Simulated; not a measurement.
Cl on the 1x1 (110) surface of bcc Mo, one in a 2x1 cell, energies for each (14.1 Å²). Energies are against ½ Cl2(g), without zero-point or thermal terms; each row is named by its start. Symmetry kept Cl from sliding sideways off the top and bridge sites, so these needn't be local minima.

All values below come from PBE (plane waves to 420 eV, PAW).

Question: Which site binds most strongly?
A) top Mo
B) hollow Mo-Mo-Mo
C) bridge Mo-Mo (span 2.7 Å)
D) bridge Mo-Mo (span 3.2 Å)

Answer: B, hollow Mo-Mo-Mo. Adsorption energies: hollow Mo-Mo-Mo -2.21 eV; bridge Mo-Mo (span 2.7 Å) -1.98 eV; bridge Mo-Mo (span 3.2 Å) -1.76 eV; top Mo -1.66 eV.
